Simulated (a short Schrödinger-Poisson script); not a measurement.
Stack: MOS inversion layer, ZrO2 on p-type Si(110), at 300 K.

| layer | material | thickness (nm) | Na (cm⁻³) |
|---|---|---|---|
| 1 | ZrO2 | 8.1 | - |
| 2 | Si | 650 | 4.4e17 |

Constants are typed, rounded textbook-type inputs, not results; the design itself was drawn at random and stands for no fabricated device. ZrO2: permittivity 25, conduction-band edge (eV) 1.45, gap (eV) 5.7, electron mass (mₑ) 0.3. Si: permittivity 11.7, conduction-band edge (eV) 0, gap (eV) 1.124, Nv at 300 K (cm⁻³) 3.1e19.

Channel valleys (confinement mass, in-plane density-of-states mass, number): Δ4 0.315, 0.324, 4; Δ2 0.19, 0.417, 2. At the gate the conduction-band edge of layer 1 lies 1.73 eV − eVg above the Fermi level of the channel; the field vanishes at the back. Gaps are held at their typed values at every temperature. Mesh 0.03 nm at interfaces.

From a short Schrödinger-Poisson script (our own, NumPy): 1D Poisson equation in equilibrium, electrons quantum, Hartree (BenDaniel-Duke, 12 states a valley, the channel's in-plane mass for all, wave functions ending at the dielectric), parabolic valleys, classical holes, full ionisation, no traps, pinning or gate leakage.

The same stack at other levels of the model or other numerical settings:

| run | sheet density of all electrons at Vg = 1.1 V (cm⁻²) | sheet density of all electrons at Vg = 0.5 V (cm⁻²) | capacitance at Vg = 1.1 V (μF/cm²) | centroid of the channel electrons at Vg = 1.1 V (nm) | rough cost against the base |
|---|---|---|---|---|---|
| base | 6.99e12 | 5.12e11 | 1.95 | 1.90 | about 1 |
| electrons treated as classical, Boltzmann | 1.03e13 | 1.41e12 | 2.54 | 0.39 | 0.03 |
| electrons treated as classical, Fermi-Dirac | 9.64e12 | 1.37e12 | 2.34 | 0.58 | 0.1 |
| mesh six times as coarse | 6.99e12 | 5.13e11 | 1.95 | 1.90 | 0.3 |
| one subband a valley | 6.99e12 | 5.07e11 | 1.95 | 1.88 | 0.4 |

The classical rows ignore confinement, and Boltzmann statistics overrate the density once the band edge passes the Fermi level.
